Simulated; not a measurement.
The starting structures come from a database of crystals and need not be the phases stable at ambient conditions.

By PBEsol, the system below comes out a metal.

```
MgPd
1.0
    3.15538     0.00000     0.00000
    0.00000     3.15538     0.00000
    0.00000     0.00000     3.15538
Mg Pd
1 1
Direct
  0.00000   0.00000   0.00000
  0.50000   0.50000   0.50000
```

Space group of this cell: Pm-3m, CsCl type. The cell is taken as given; by PBEsol its mean pressure is -1.2 GPa.

The current runs along the normal of the first two printed vectors, the (001) plane. All runs by the program, plane waves and PAW, without spin-orbit coupling; the base is PBEsol.

| run | mean pressure (GPa) | G/A, both spins (10¹⁵ S/m²) |
|---|---|---|
| base | -1.2 | 0.88 |
| all lengths scaled by 0.98 | 5.6 | 0.90 |
| all lengths scaled by 1.02 | -6.3 | 0.85 |
| lengths across the current scaled by 0.98, ions clamped | 3.1 | 0.90 |
| lengths across the current scaled by 1.02, ions clamped | -4.8 | 0.85 |
| lengths along the current scaled by 1.03, ions clamped | -4.0 | [?] |

Q: Some entries are withheld; supply them.

A: 
- lengths along the current scaled by 1.03, ions clamped, G/A, both spins (10¹⁵ S/m²): 0.83
